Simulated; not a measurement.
Reference: Hf (P6_3/mmc), PBEsol, rigid bands (plane waves, PAW, scalar-relativistic); axes and stresses refer to this cell.

```
Hf
1.0
    3.15753     0.00000     0.00000
   -1.57876     2.73450     0.00000
    0.00000     0.00000     5.00535
Hf
2
Cartesian
  0.00000   1.82300   1.25134
  1.57876   0.91150   3.75401
```

- Drude plasma energy = 4.2 eV
- density of states at the Fermi level per atom = 0.69 states/eV
- root-mean-square Fermi velocity = 4.6 ×10⁵ m/s

| Change | Drude plasma energy | density of states at the Fermi level per atom | root-mean-square Fermi velocity |
|---|---|---|---|
| hydrostatic pressure 10 GPa | 4.5 eV | 0.70 states/eV | 4.7 ×10⁵ m/s |
| hydrostatic pressure 2 GPa | 4.3 eV | 0.69 states/eV | ? |
| hydrostatic pressure 5 GPa | ? | ? | ? |

Question: Complete the blanks.

Answer: 
- hydrostatic pressure 2 GPa, root-mean-square Fermi velocity: 4.7 ×10⁵ m/s
- hydrostatic pressure 5 GPa, Drude plasma energy: 4.4 eV
- hydrostatic pressure 5 GPa, density of states at the Fermi level per atom: 0.69 states/eV
- hydrostatic pressure 5 GPa, root-mean-square Fermi velocity: 4.7 ×10⁵ m/s

Metals at this level; values at 300 K, both spins, means over directions. As a rough test of the mesh, the Fermi surface's area from every second k point differs by up to 7 %. Spin-orbit coupling is left out unless a row names it. Stresses and pressures are the targets of the relaxation.  The structure type is held under load, also where the real crystal would transform.
